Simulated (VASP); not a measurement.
Lattice constant a of diamond and zinc-blende semiconductors: PBEsol against PBE

VASP (plane waves, PAW); cells keep the symmetry of their structure type. Static lattice, each level at its own minimum.

Here x stands for PBE a and y for PBEsol less PBE.

```csv
solid,PBE a (Å),PBEsol less PBE (Å),cut-off (eV)
C,3.574,-0.017,520
Si,5.469,-0.033,520
GaP,5.506,-0.069,520
Ge,5.761,-0.086,520
HgS,6.003,?,520
InAs,6.190,-0.098,520
HgSe,6.271,-0.125,520
CdTe,6.625,-0.127,520
```

### Question
Fit y against x with a straight line, and predict the withheld value at x = 6.003.

### Answer
With u = x - 5.6, the rows have u = -2.0260, -0.1310, -0.0940, 0.1610, 0.5900, 0.6710, 1.0250. Means: u 0.028000, y -0.0793. About the means, the sum of products is -0.22492 and the sum of squares of u is 6.0001; the slope is their ratio. Least squares gives y = -0.0782 - 0.03749·u. Residuals (row less fit): -0.0148, 0.0403, 0.0057, -0.0018, 0.0023, -0.0216, -0.0104; standard error 0.0222 (degrees of freedom: 5). The slope is -0.0375 with a standard error of 0.0091. At the withheld row, u = 0.4030, so y = -0.0782 - 0.03749 × 0.4030 = -0.0933 Å. The calculation gives -0.113 Å, 0.0197 Å below the prediction (17.9 % of the range of y in the table). The row lies between fitted rows. From the scatter of the fitted rows alone, a prediction at this place has a standard error of 0.0239 Å, so the miss is 0.8 times that.

HgS is here metacinnabar; cinnabar is the stable form. The rows are a random draw from the solids of this series computed here; series whose standard error about the line passes 12 to 30 % of the range of y, or with no trend, aren't shown in this form.
